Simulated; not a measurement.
Base system: MoTe$_{2}$ in the 2H-MoS2 type structure (space group P6_3/mmc, No. 194; layered, stacked along the Cartesian z axis).

MoTe$_{2}$ is taken in the hexagonal space group P6₃/mmc (No. 194), Pearson symbol hP6. Conventional cell: a = 3.542 Å, b = 3.542 Å, c = 14.182 Å, α = 90.00°, β = 90.00°, γ = 120.00°. Mo on 2d sees 6 Te at 2.721 Å (trigonal prismatic). Te on 4f is surrounded by 3 Mo at 2.721 Å (trigonal pyramidal). (Neighbours: up to the widest gap in distance over summed covalent radii, below 1.35, at either atom; cation-cation and far metal-metal contacts left out.)

The other end (x = 1) is MoS2 (space group P6_3/mmc, No. 194; layered, stacked along the Cartesian z axis): 18.07 Å³/atom, gap 1.01 eV.

Computed with r2SCAN+rVV10, no spin-orbit coupling.

Before the change:

```
Quantity   Result
--------  -------
Band gap  0.87 eV
```

One thing is altered: S replaces 87.5 % of the Te, ordered in a cell of 12 atoms (starting symmetry P3m1) and fully relaxed. The remaining Te fills one face of one layer in four, which makes that layer a polar (Janus) MoSTe sheet between layers of MoS2.

Tabulated Pauling electronegativity and covalent radius: Te 2.10, 1.38 Å; S 2.58, 1.05 Å.

Starting cell:

```yaml
crystal:
  lattice:
    - [-1.60249, -2.77560, 0.00000]
    - [-1.60249, 2.77560, 0.00000]
    - [0.00000, 0.00000, -25.66411]
  atoms:
    - { symbol: Mo, position: [0.66667, 0.33333, 0.62500] }
    - { symbol: Mo, position: [0.66667, 0.33333, 0.12500] }
    - { symbol: Mo, position: [0.33333, 0.66667, 0.87500] }
    - { symbol: Mo, position: [0.33333, 0.66667, 0.37500] }
    - { symbol: S, position: [0.66667, 0.33333, 0.93827] }
    - { symbol: S, position: [0.66667, 0.33333, 0.43827] }
    - { symbol: S, position: [0.33333, 0.66667, 0.68827] }
    - { symbol: S, position: [0.33333, 0.66667, 0.18827] }
    - { symbol: S, position: [0.33333, 0.66667, 0.56173] }
    - { symbol: Te, position: [0.33333, 0.66667, 0.06173] }
    - { symbol: S, position: [0.66667, 0.33333, 0.81173] }
    - { symbol: S, position: [0.66667, 0.33333, 0.31173] }
```

### Question
What happens to the band gap and mixing energy?

### Answer
The band gap shrinks by 0.74 eV to 0.13 eV; the mixing energy is +0.03 eV/atom (to 0.01 eV only: unlike meshes or grids).

Each cell is one ordered arrangement of few atoms, which overstates ordering effects compared with a random alloy. With Te present, leaving out spin-orbit coupling can change the band edges. No phonon test of stability was made. The small gap is that of this polar stacking: the dipole of the Janus layer shifts the bands of the layers against one another, which can narrow the gap. A random alloy, with Te on both faces of its layers, has no such net dipole, so this gap shouldn't be read as the alloy's.
